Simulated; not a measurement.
The starting structures come from a database of crystals and need not be the phases stable at ambient conditions.

Crystal: Si(CN₂)₂ (Pn-3m, not sure to be the ambient phase, 14 atoms a cell, 21.3 Å³ an atom, -2 GPa at this level); planes in its conventional cell.

Level of theory: r2SCAN (plane waves, PAW).

The gap is the functional's own, uncorrected, and κ follows it; spin-orbit coupling is left out. Mid-gap values are interpolated between the computed energies.

| plane | area of the cell (Å²) | mid-gap κ (1/Å) | largest κ in the gap (1/Å) |
|---|---|---|---|
| (001) | 44.7 | 0.46 | 0.46 |
| (110) | 63.2 | … | … |
| (111) | 77.4 | … | … |

Problem. The slowest decay depends on the direction. Supply the withheld values.

Solution. 
- (110), mid-gap κ (1/Å): 0.37
- (110), largest κ in the gap (1/Å): 0.37
- (111), mid-gap κ (1/Å): 0.39
- (111), largest κ in the gap (1/Å): 0.39
